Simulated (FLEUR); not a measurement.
How far to go with the k-point mesh: GaP (R3m, 2 atoms in the cell)

```
CELL_PARAMETERS angstrom
      0.00000     2.73318     2.73318
      2.73318     0.00000     2.73318
      2.73318     2.73318     0.00000
ATOMIC_POSITIONS crystal
  Ga 0.00528 0.00528 0.00528
  P  0.25000 0.25000 0.25000
```

Method of the run: FLEUR with PBE, all-electron FLAPW (FLEUR), scalar-relativistic valence.

Base settings: Kmax = 4.1 1/bohr; GmaxXC = 16.4 1/bohr; xcFunctional = pbe; jspins = 1; l_soc = F; mode = hist; fermiSmearingEnergy = 0.00073499 Htr; mesh (inpgen div1-3) = 4 4 4; inpgen gamma flag = true; Gmax = 16.4 1/bohr.

Moved along: kpt_gamma.

Only quantities that move along the ladder and can be compared are tabulated.

The starting cell has typed, rounded lattice constants, without a prior relaxation at this level. Its lattice was rescaled by up to half a per cent. One atom was moved a little off its site on purpose. Values depend on the basis (sphere radii, cutoffs, local orbitals), which need not be converged.

Steps (kpt_div): 2 2 2; 3 3 3; 4 4 4; 5 5 5; 6 6 6; 7 7 7; 8 8 8; 9 9 9; 10 10 10; 12 12 12; 15 15 15.

**Question.** What is the coarsest kpt_div that holds the forces within 0.005 eV/Å of the last step, with all finer ones?

**Answer.** 5 5 5; the step before is off by 0.008 eV/Å.

**Question.** What is the coarsest kpt_div that holds the free energy within 1 meV/atom of the last step, with all finer ones?

**Answer.** 9 9 9; the step before is off by 1.2 meV/atom.

```csv
kpt_div,free energy less the last step's (meV/atom),largest difference of a force vector from the last step's (eV/Å),gap on the mesh (eV)
2 2 2,1112.25,0.052,1.361
3 3 3,250.97,0.020,1.611
4 4 4,71.27,0.008,1.505
5 5 5,22.94,0.003,1.511
6 6 6,8.13,0.001,1.521
7 7 7,3.10,0.001,1.505
8 8 8,1.25,0.000,1.523
9 9 9,0.52,0.000,1.511
10 10 10,0.22,0.000,1.521
12 12 12,0.05,0.000,1.509
15 15 15,0.00,0.000,1.521
```

The gap on the mesh jumps up and down from mesh to mesh; it is no smooth measure of convergence.
